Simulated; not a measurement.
A computed series for PbS: response to strain

Consider PbS (space group Cmcm, No. 63; a = 4.1294 Å, b = 11.7351 Å, c = 4.2592 Å; a cell from a computed database, its experimental status unchecked). Axes: x, y, z lie along a, b, c of the conventional cell.

Strains are applied to the cell and any free atomic positions relax; under biaxial strain the out-of-plane vector relaxes too; under stress the whole cell relaxes.

Method: DFT with r2SCAN+rVV10, PAW potentials and a 500 eV plane-wave cutoff, no spin-orbit coupling.

| change | band gap | width of the top valence band | volume per atom |
|---|---|---|---|
| base | 1.34 eV | 2.19 eV | 25.80 Å³ |
| biaxial strain −3.75 %, plane normal [001], relaxed out of plane | 1.05 eV | 2.37 eV | 24.66 Å³ |
| biaxial strain −3.29 %, plane normal [001], relaxed out of plane | [?] | 2.35 eV | [?] |
| biaxial strain −1.57 %, plane normal [001], relaxed out of plane | 1.31 eV | 2.28 eV | 25.31 Å³ |
| biaxial strain +0.61 %, plane normal [001], relaxed out of plane | 1.34 eV | 2.15 eV | 26.00 Å³ |
| biaxial strain +3.90 %, plane normal [001], relaxed out of plane | 1.29 eV | 2.01 eV | 27.11 Å³ |
| isotropic strain −1.30 % | 1.19 eV | 2.35 eV | 24.81 Å³ |
| isotropic strain +0.65 % | 1.41 eV | 2.11 eV | 26.31 Å³ |
| uniaxial strain ε_yy = −0.23 % | 1.35 eV | 2.19 eV | 25.74 Å³ |
| uniaxial stress, 1 GPa compression along z | 1.29 eV | 2.17 eV | 25.71 Å³ |

Q: Some entries are withheld; estimate them.

A: 
- biaxial strain −3.29 %, plane normal [001], relaxed out of plane, band gap: 1.11 eV
- biaxial strain −3.29 %, plane normal [001], relaxed out of plane, volume per atom: 24.79 Å³

Spin-orbit coupling, missing from the scalar runs, can matter with Pb. Beyond what the load breaks, stability against distortions was not tested. This is not the structure that PbS has at room temperature and ambient pressure.
